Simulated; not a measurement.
cubic perovskite BaHfO3, (001) cell (untilted and non-polar, as the cell's symmetry holds it, where a distortion can lie lower), on its own PBE lattice.

```
CELL_PARAMETERS angstrom
      4.20634     0.00000     0.00000
      0.00000     4.20634     0.00000
      0.00000     0.00000     4.20634
ATOMIC_POSITIONS crystal
  Ba 0.00000 0.00000 0.00000
  O  0.50000 0.50000 0.00000
  Hf 0.50000 0.50000 0.50000
  O  0.50000 0.00000 0.50000
  O  0.00000 0.50000 0.50000
```

Levels used, each named beside its values: PBE (plane waves to 420 eV, PAW); r2SCAN (plane waves to 500 eV, PAW); PBE with spin-orbit coupling (plane waves to 420 eV, PAW); HSE06 (plane waves to 420 eV, PAW). Geometries and values that name no level are of the first. Values not marked SOC have no spin–orbit coupling; PBE gaps are too small against experiment. Its k-point mesh 7×7×7, Fermi–Dirac width 0.01 eV. HSE06 ran on meshes of its own (5×5×5); its edges and gaps are taken over the mesh and over extra points off it, mostly where PBE has its edges.

All levels ran on one geometry.

```
level     mesh  gap (eV)  valence edge over the mean potential (eV)  conduction edge (eV)
-------  -----  --------  -----------------------------------------  --------------------
PBE      7×7×7      3.62                                       4.16                  7.78
r2SCAN   7×7×7      4.14                                       3.82                  7.97
HSE06    5×5×5      5.13                                       3.11                  8.24
PBE+SOC  7×7×7      3.53                                       4.16                  7.69
```
